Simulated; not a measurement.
System: MgF2 (Pa-3, No. 205, 12 atoms in the cell; start mp-1746; a measured phase of this formula has another space group). Method: r²SCAN+rVV10 (plane waves, PAW).

Numerical settings: plane-wave cutoff 560 eV, 8×8×8 k mesh, Fermi–Dirac smearing 0.01 eV, scalar-relativistic PAW data made under PBE.

Cell (relaxed at this level):

```cif
data_F8Mg4
_chemical_formula_sum 'Mg4 F8'
_space_group_name_H-M_alt 'Pa-3'
_space_group_IT_number 205
_space_group_name_Hall '-P 2ac 2ab 3'
_cell_length_a 4.91899
_cell_length_b 4.91899
_cell_length_c 4.91899
_cell_angle_alpha 90.000
_cell_angle_beta 90.000
_cell_angle_gamma 90.000
loop_
_atom_site_label
_atom_site_type_symbol
_atom_site_symmetry_multiplicity
_atom_site_Wyckoff_symbol
_atom_site_fract_x
_atom_site_fract_y
_atom_site_fract_z
_atom_site_occupancy
Mg1 Mg 4 a 0.00000 0.00000 0.00000 1
F1 F 8 c 0.34143 0.34143 0.34143 1
```

**Question.** Estimate the band gap that the calculation returns.

**Answer.** 
- band gap: 8.04 eV (on the SCF k mesh)

Note: the relaxation could not lower the start's symmetry, so the cell can be a saddle point above a distorted one.

Computed values are for the static lattice.

A start named mp-… is a Materials Project structure, which need not be a measured phase.

The program is a quantum-chemistry and plane-wave code.
